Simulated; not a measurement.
Cell and atoms of amorphous Ge8Sb16Te32:

```xyz
56
Lattice="12.1262 0.0000 0.0000 0.0000 12.1262 0.0000 0.0000 0.0000 12.1262" Properties=species:S:1:pos:R:3 pbc="T T T"
Ge     6.5286     6.2787     8.0162
Ge     9.9277     7.0224     7.5725
Ge     2.5714     3.7204     6.2613
Ge    10.9486     6.5425     0.7117
Ge     1.4481     4.8857     9.9999
Ge     6.0056     6.8834    12.0753
Ge    10.0013     0.0989    11.0025
Ge    10.7862     7.8800     4.7605
Sb     5.7334     2.2962     8.0288
Sb     6.4744     1.8906     1.4471
Sb     2.3527    11.9666     6.9613
Sb     3.8486     8.8008     3.1591
Sb     4.7367    11.9991    10.0803
Sb    11.3718    10.7823     2.1524
Sb     1.3804     7.4413     6.5036
Sb     8.1180     4.1580    10.5187
Sb     5.6841    10.2684     6.8902
Sb     3.7332     4.6369     2.6197
Sb     2.8641    11.8800     1.7697
Sb     7.3239    10.7330     2.1100
Sb    10.9406     1.5923     5.0550
Sb     9.5271    11.1161     8.3520
Sb     0.2782     2.1162     1.0618
Sb    11.6884     4.4991     4.9096
Te    11.6701     8.8039     8.6670
Te     5.0059     2.8515     5.3050
Te    11.6169     4.8681     7.9844
Te     8.2011     3.8603     7.6463
Te     1.4371     9.9454     5.0443
Te     0.9358    11.5688    11.6467
Te     6.6923     9.8912     9.5705
Te     0.7159     7.4692    11.0293
Te     5.0703    11.4156     4.0198
Te     3.9813     6.4950     4.9266
Te     2.5965     2.3647     8.6808
Te     7.6719     0.3573     6.5615
Te     6.7555     4.7583     1.7731
Te     3.7717     2.1667     0.3875
Te     0.3216     8.0929     2.4935
Te     0.6362     4.7664     2.1362
Te     3.7486     7.8634     8.1405
Te     5.2341     4.3867    10.2109
Te     7.4565     8.2023     6.0561
Te     9.5686     9.7577     0.1433
Te     9.8220     1.5510     2.1289
Te     6.6850     7.9680     2.5290
Te     8.4949     7.0261     9.9516
Te     1.6620     1.6720     4.4864
Te     9.3045     5.7194     3.9947
Te     7.4188     1.1547    10.9716
Te     2.4650    10.2113     9.4191
Te     9.4199    10.3109     4.3264
Te    11.8283     0.8041     7.8476
Te     4.7258    10.2762     0.2731
Te    11.4123     3.3801    10.8698
Te     3.3266     6.7254     0.6951
```

The numbers are results of PBE-D3(BJ), scalar-relativistic without spin-orbit coupling, PAW (unnamed code default set, large-core Te) (plane waves to 420 eV), not measurements.

It comes from a melt-quench run on a machine-learned potential (CHGNet), relaxed afterwards by DFT. The hot cell started wider than the set density and was brought back towards it in steps. It is the lowest in DFT energy of 4 quenches. It is a model cell: composition and starting density were chosen by hand, and all elements were melted together. The geometry includes D3(BJ) dispersion. A short ab initio anneal came between quench and relaxation. Its density started from a set value of 6.04 and ended at 6.16 g/cm³. Cooling (nominally 40 K/ps over its main leg) ran many orders faster than in experiment, which tends to leave more defects and strain. Values belong to this one cell and scatter from quench to quench. The volume was free in the relaxation, at fixed shape. On a 2×2×2 Γ-centred mesh force components of up to 0.18 eV/Å stay, since the relaxation ran on one k-point at (1/4, 1/4, 1/4).

Neighbours within Ge-Ge 2.85 Å, Ge-Sb 3.11 Å, Ge-Te 3.04 Å, Sb-Sb 3.34 Å, Sb-Te 3.40 Å, Te-Te 3.31 Å count as bonded.

Question: Give the coordination numbers, mean bond lengths and angles.

Answer: 
```json
{
  "Mean coordination of Ge": "3.00 (8 with 3)",
  "Mean coordination of Sb": "4.62 (1 with 3, 6 with 4, 7 with 5, 2 with 6)",
  "Mean coordination of Te": "3.25 (4 with 2, 16 with 3, 12 with 4)",
  "Mean Sb-Te bond": "3.029 Å (spread 0.144 Å, 69 counted)",
  "Mean Ge-Te bond": "2.820 Å (spread 0.061 Å, 23 counted)",
  "Mean Te-Te bond": "3.125 Å (spread 0.146 Å, 6 counted)",
  "Mean Sb-Sb bond": "3.166 Å (spread 0.161 Å, 2 counted)",
  "Bond angle at Ge": "mean 91.9°, spread 10.5°",
  "Bond angle at Sb": "mean 103.6°, spread 29.8°",
  "Bond angle at Te": "mean 100.0°, spread 22.9°"
}
```

Question: List the pairs of like atoms that count as bonded by the rules above.

Answer: Sb9-Sb13 (3.33 Å), Sb21-Sb24 (3.00 Å), Te25-Te32 (2.96 Å), Te27-Te55 (3.25 Å), Te30-Te51 (3.02 Å), Te32-Te56 (3.25 Å), Te37-Te46 (3.30 Å), Te41-Te51 (2.97 Å).
